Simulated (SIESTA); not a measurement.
**Input and output of a self-consistent single point for ZnS (P3m1, 4 atoms in the cell) (SIESTA)**

Computed with GGA PBEsol, numerical atomic orbitals DZP, PseudoDojo PBEsol standard norm-conserving potentials (rewritten from UPF to PSML) in SIESTA.

This input was run:

```
# files in the folder: Zn.psml S.psml (PseudoDojo PBEsol standard)
SystemName  ZnS
SystemLabel siesta

NumberOfAtoms                4
NumberOfSpecies              2
%block ChemicalSpeciesLabel
  1 30 Zn
  2 16 S
%endblock ChemicalSpeciesLabel
LatticeConstant              1.0 Ang
%block LatticeVectors
     1.900450000   -3.291676000    0.000000000
     1.900450000    3.291676000    0.000000000
     0.000000000    0.000000000    6.228700000
%endblock LatticeVectors
AtomicCoordinatesFormat      ScaledCartesian
%block AtomicCoordinatesAndAtomicSpecies
     1.900450000   -1.097227528    3.164347775  1
     1.900450000    1.097227528    0.000000000  1
     1.900450000   -1.097227528    5.450112500  2
     1.900450000    1.097227528    2.335762500  2
%endblock AtomicCoordinatesAndAtomicSpecies

XC.functional                GGA
XC.authors                   PBEsol
PAO.BasisSize                DZP
PAO.EnergyShift              0.01 Ry
MeshCutoff                   300 Ry
%block kgrid.MonkhorstPack
    7   0   0  0.0
    0   7   0  0.0
    0   0   3  0.0
%endblock kgrid.MonkhorstPack
OccupationFunction           FD
ElectronicTemperature        0.02 eV

MaxSCFIterations             150
SCF.Mixer.Method             Pulay
SCF.Mixer.Weight             0.25
SCF.Mixer.History            6
SCF.DM.Tolerance             1.0E-04
Diag.ParallelOverK           true
WriteForces                  true
```

Output, abridged:

```
reinit: Reading from file input.fdf

reinit: System Name: ZnS
reinit: System Label: siesta

coor:   Atomic-coordinates input format  =     Cartesian coordinates
coor:                                          (in units of alat)

siesta: Atomic coordinates (Bohr) and species
siesta:      3.59133  -2.07346   5.97975  1        1
siesta:      3.59133   2.07346   0.00000  1        2
siesta:      3.59133  -2.07346  10.29922  2        3
siesta:      3.59133   2.07346   4.41395  2        4

siesta: System type = bulk

initatomlists: Number of atoms, orbitals, and projectors:      4    64    72

siesta: ******************** Simulation parameters ****************************
redata: Spin configuration                          = none
redata: Time-Reversal Symmetry                      = T
redata: Number of Atomic Species                    =        2
redata: Mesh Cutoff                                 =   300.0000 Ry
redata: Net charge of the system                    =     0.0000 |e|
redata: Min. number of SCF Iter                     =        0
redata: Max. number of SCF Iter                     =      150
redata: SCF convergence failure will abort job
redata: SCF mix quantity                            = Hamiltonian
redata: Mix DM or H after convergence               =   F
redata: Recompute H after scf cycle                 =   F
redata: Mix DM in first SCF step                    =   T
redata: No kicks to SCF
redata: DM Mixing Weight for Kicks                  =     0.5000
redata: Require Harris convergence for SCF          =   F
redata: Harris energy tolerance for SCF             =     0.000100 eV
redata: Require DM convergence for SCF              =   T
redata: DM tolerance for SCF                        =     0.000100
redata: Require EDM convergence for SCF             =   F
redata: EDM tolerance for SCF                       =     0.001000 eV
redata: Require H convergence for SCF               =   T
redata: Hamiltonian tolerance for SCF               =     0.001000 eV
redata: Require (free) Energy convergence for SCF   =   F
redata: (free) Energy tolerance for SCF             =     0.000100 eV
redata: Using DFT-D3 dispersion                     =   F
redata: Using Saved Data (generic)                  =   F
redata: Method of Calculation                       = Diagonalization
redata: Electronic Temperature                      =   232.0904 K
redata: Number of TDED substeps                     =        3
redata: Dynamics option                             = Single-point calculation
redata: Save all siesta data in one NC              =   F
redata: ***********************************************************************

%block SCF.Mixers
  Pulay
%endblock SCF.Mixers

%block SCF.Mixer.Pulay
  # Mixing method
  method pulay
  variant stable

  # Mixing options
  weight 0.2500
  weight.linear 0.2500
  history 6
%endblock SCF.Mixer.Pulay

DM_history_depth set to one: no extrapolation allowed by default for geometry relaxation
Size of DM history Fstack: 1
Total number of electrons:    52.000000
Total ionic charge:    52.000000

* ProcessorY, Blocksize:    1  65

* Orbital distribution balance (max,min):    64    64

 Kpoints in:           84 . Kpoints trimmed:           74

siesta: k-grid: Number of k-points = 74
siesta: k-points from Monkhorst-Pack grid
siesta: k-cutoff (effective) =     9.343 Ang
siesta: k-point supercell and displacements
siesta: k-grid:     7     0     0      0.000
siesta: k-grid:     0     7     0      0.000
siesta: k-grid:     0     0     3      0.000

diag: Algorithm                                     = D&C
diag: Parallel over k                               =   F
diag: Use parallel 2D distribution                  =   F
diag: Parallel block-size                           = 65
diag: Parallel distribution                         =     1 x     1
diag: Used triangular part                          = Lower
diag: Absolute tolerance                            =  0.100E-15
diag: Orthogonalization factor                      =  0.100E-05
diag: Memory factor                                 =  1.0000

superc: Internal auxiliary supercell:     5 x     5 x     3  =      75
superc: Number of atoms, orbitals, and projectors:    300   4800   5400

                        Single-point calculation

superc: Internal auxiliary supercell:     5 x     5 x     3  =      75
superc: Number of atoms, orbitals, and projectors:    300   4800   5400

outcell: Unit cell vectors (Ang):
        1.900450   -3.291676    0.000000
        1.900450    3.291676    0.000000
        0.000000    0.000000    6.228700

outcell: Cell vector modules (Ang)   :    3.800900    3.800900    6.228700
outcell: Cell angles (23,13,12) (deg):     90.0000     90.0000    120.0000
outcell: Cell volume (Ang**3)        :     77.9293
new_DM -- step:     1
Initializing Density Matrix...

Attempting to read DM from file... Failed...
DM filled with atomic data:

InitMesh: MESH = 36 x 36 x 72 = 93312
InitMesh: Mesh cutoff (required, used) =   300.000   330.577 Ry

stepf: Fermi-Dirac step function

        iscf     Eharris(eV)        E_KS(eV)     FreeEng(eV)     dDmax    Ef(eV) dHmax(eV)
   scf:    1   -11853.604103   -11927.979277   -11927.979745  0.877875  0.140229 35.285459
   scf:    2   -11986.639472   -11966.363272   -11966.363272  0.515130 -1.688868  6.615173
   scf:    3   -11967.804018   -11967.215799   -11967.215799  0.113787 -1.062903  2.205353
   scf:    4   -11967.340368   -11967.288748   -11967.288748  0.033963 -1.394857  0.817466
   scf:    5   -11967.296889   -11967.296849   -11967.296849  0.037755 -1.760755  0.265463
   scf:    6   -11967.295631   -11967.297570   -11967.297570  0.015212 -1.660433  0.226433
   scf:    7   -11967.298841   -11967.298519   -11967.298519  0.006740 -1.719051  0.022410
   scf:    8   -11967.298540   -11967.298531   -11967.298531  0.000520 -1.717889  0.010033
   scf:    9   -11967.298535   -11967.298534   -11967.298534  0.000323 -1.716005  0.000655
   scf:   10   -11967.298534   -11967.298534   -11967.298534  0.000062 -1.716300  0.000099

SCF Convergence by DM+H criterion
max |DM_out - DM_in|         :     0.0000619878
max |H_out - H_in|      (eV) :     0.0000989730
SCF cycle converged after 10 iterations

Using DM_out to compute the final energy and forces

siesta: E_KS(eV) =           -11967.2985

siesta: E_KS - E_eggbox =    -11967.2985

siesta: Atomic forces (eV/Ang):
     1    0.000000    0.000466   -0.507566
     2    0.000000   -0.000616    0.106931
     3   -0.000000    0.000501    0.270840
     4   -0.000000   -0.000446    0.128652
   Tot    0.000000   -0.000095   -0.001143
   Max    0.507566
   Res    0.172956    sqrt( Sum f_i^2 / 3N )
   Max    0.507566    constrained

Stress tensor Voigt[x,y,z,yz,xz,xy] (kbar):       31.00       30.06       16.28        0.00       -0.00       -0.00
(Free)E + p*V (eV/cell)   -11968.5523
Target enthalpy (eV/cell)   -11967.2985

siesta: Program's energy decomposition (eV):
siesta: Ebs     =     -1837.569218
siesta: Eions   =     14112.001802
siesta: Ena     =       739.850315
siesta: Ekin    =      5252.548378
siesta: Enl     =     -2535.454032
siesta: Eso     =         0.000000
siesta: Edftu   =         0.000000
siesta: DEna    =        65.230954
siesta: DUscf   =         7.513638
siesta: DUext   =         0.000000
siesta: Ex      =     -1299.012811
siesta: Ec      =       -85.973172
siesta: Exc     =     -1384.985983
siesta: Eharris =    -11967.298534
siesta: Etot    =    -11967.298534
siesta: FreeEng =    -11967.298534

siesta: Atomic forces (eV/Ang):
siesta:      1    0.000000    0.000466   -0.507566
siesta:      2    0.000000   -0.000616    0.106931
siesta:      3   -0.000000    0.000501    0.270840
siesta:      4   -0.000000   -0.000446    0.128652
siesta: ----------------------------------------
siesta:    Tot    0.000000   -0.000095   -0.001143

siesta: Stress tensor (static) (eV/Ang**3):
siesta:     0.019346   -0.000000    0.000000
siesta:    -0.000000    0.018759    0.000000
siesta:    -0.000000    0.000000    0.010161

siesta: Cell volume =         77.929329 Ang**3

siesta: Pressure (static):
siesta:                Solid            Molecule  Units
siesta:          -0.00017523         -0.00018321  Ry/Bohr**3
siesta:          -0.01608888         -0.01682201  eV/Ang**3
siesta:         -25.77723474        -26.95183883  kBar
```

The run converged in 10 iterations.

The starting cell has typed, rounded lattice constants, without a prior relaxation at this level. Its lattice was rescaled by up to half a per cent. One atom was moved a little off its site on purpose. Values carry the incompleteness of an atom-centred basis.
